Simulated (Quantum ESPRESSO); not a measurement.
**Equation of state of antifluorite Be2C (space group 225): energy against volume (Quantum ESPRESSO, PBE)**

```yaml
crystal:
  lattice:
    - [0.00000, 2.13142, 2.13142]
    - [2.13142, 0.00000, 2.13142]
    - [2.13142, 2.13142, 0.00000]
  atoms:
    - { symbol: Be, position: [0.25000, 0.25000, 0.25000] }
    - { symbol: Be, position: [0.75000, 0.75000, 0.75000] }
    - { symbol: C, position: [0.00000, 0.00000, 0.00000] }
```

Level of theory: PBE, PSlibrary PAW (PBE) pseudopotentials (plane waves; Quantum ESPRESSO). Settings: ecutwfc = 58 Ry; ecutrho = 464 Ry; occupations = smearing; smearing = fd; degauss = 0.000734986 Ry; potentials = {Be: Be.pbe-n-kjpaw_psl.1.0.0.UPF, C: C.pbe-n-kjpaw_psl.1.0.0.UPF}; K_POINTS = automatic 13 13 13 0 0 0; conv_thr = 1e-10 Ry; mixing_beta = 0.5. The cell above is the first row's. The rows scale it uniformly. In all rows fractional positions and the k mesh are held. E is the free energy at the stated smearing, counted from the lowest row.

| V (Å^3/atom) | E (meV/atom) |
|---|---|
| 6.455 | 7.98 |
| 6.596 | 1.95 |
| 6.736 | 0.00 |
| 6.876 | 1.76 |
| 7.017 | 6.89 |
| 7.157 | 15.10 |
| 7.297 | 26.10 |
| 7.438 | 39.66 |
| 7.578 | ? |

The 8 complete rows are fitted with the third-order Birch-Murnaghan form, a cubic in V^(-2/3), E against V. With u = V^(-2/3) - 0.275, the rows have u = 0.013449, 0.009324, 0.005370, 0.001552, -0.002166, -0.005735, -0.009191, -0.012560. Least squares gives E = 3.492 - 1311.45·u + 123693·u² - 99195·u³. Residuals (row less fit): -0.006, 0.013, -0.001, 0.006, -0.024, 0.000, 0.029, -0.013; standard error 0.021 (degrees of freedom: 4). Its minimum lies at u = 0.005335, so V0 = (0.280335)^(-3/2) = 6.737. There d²E/du² = 244200 and d³E/du³ = -595200, so B0 = (4/9) × 6.737^(-7/3) × 244200 × 0.160218 = 203 GPa (the last factor turns the table's units into GPa), and B0' = 4 + (2/3) × 0.280335 × (-595200)/244200 = 3.5. The program's pressures in the fitted runs (not shown) pass through zero at V = 6.73, 0.05 % from this V0.

### Question
Predict the withheld E at V = 7.578 from the fit, and compare with the calculation.

### Answer
u = -0.015803, so E = 3.492 - 1311.45 × (-0.015803) + 123693 × (-0.015803)² - 99195 × (-0.015803)³ = 55.499 meV/atom. The calculation gives 55.55 meV/atom, 0.051 meV/atom above the prediction (0.1 % of the range of E in the table). The row lies outside the fitted rows, so this is an extrapolation. From the scatter of the fitted rows alone, a prediction at this place has a standard error of 0.051 meV/atom, so the miss is 1.0 times that.

Carrying the step between the two nearest rows on in a straight line would have given too low an energy, since the curve still bends upwards there; series whose last step already gives the withheld value aren't shown. The scan was laid around a cell of about the measured size, scaled by a guess for this functional. The runs keep the symmetry of the cell, so they don't test it for distortions. Cutoffs and mesh are single choices, not tested for convergence of this quantity. Series with a scatter that would blur these digits, or in which a gap closes, are not shown. Nor are scans whose minimum lies at an end fitted in this form.
